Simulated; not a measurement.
# Thickness series in CuI

Start from CuI in the zinc blende structure (space group F-43m, No. 216; a = 6.079 Å). Axes: x, y, z lie along the cube axes.

Free-standing slabs (2 atom(s) a layer) normal to [110] with 15 Å of vacuum; in-plane cell held at bulk.

All numbers come from PBE (plane waves to 420 eV, PAW, no SOC).

Notes on the quantities. excess energy per area of both faces: slab less bulk energy over the cell's area: twice a surface energy; layer's space group: with vacuum.

| change | excess energy per area of both faces | band gap | gap character | shortest interatomic distance | layer's space group |
|---|---|---|---|---|---|
| base | – | 1.10 eV | – | 2.632 Å | – |
| 1 layer | – | 2.36 eV | indirect, Z → Γ | 2.392 Å | Pmm2 (No. 25) |
| 2 layers | 0.13 J/m² | 1.91 eV | direct at Γ | 2.533 Å | Pmn2_1 (No. 31) |
| 3 layers | 0.10 J/m² | 1.13 eV | ? | 2.570 Å | Pmm2 (No. 25) |
| 4 layers | 0.16 J/m² | 1.62 eV | direct at Γ | ? | Pmn2_1 (No. 31) |
| 5 layers | 0.16 J/m² | 1.53 eV | direct at Γ | 2.541 Å | Pmm2 (No. 25) |
| 6 layers | 0.16 J/m² | 1.47 eV | direct at Γ | 2.542 Å | Pmn2_1 (No. 31) |
| 7 layers | 0.16 J/m² | 1.41 eV | direct at Γ | 2.542 Å | Pmm2 (No. 25) |

**Question.** What belongs in the blanks?

**Answer.** 
- 3 layers, gap character: indirect, Γ → X
- 4 layers, shortest interatomic distance: 2.543 Å

Slab and bulk use different k-meshes, which limits the precision of the excess energy. With I present, leaving out spin-orbit coupling can change the band edges. Stability against distortions was not tested. All final runs are without spin polarisation. Labels are those of the standard path for the cell's own space group.

The program is an electronic-structure code.
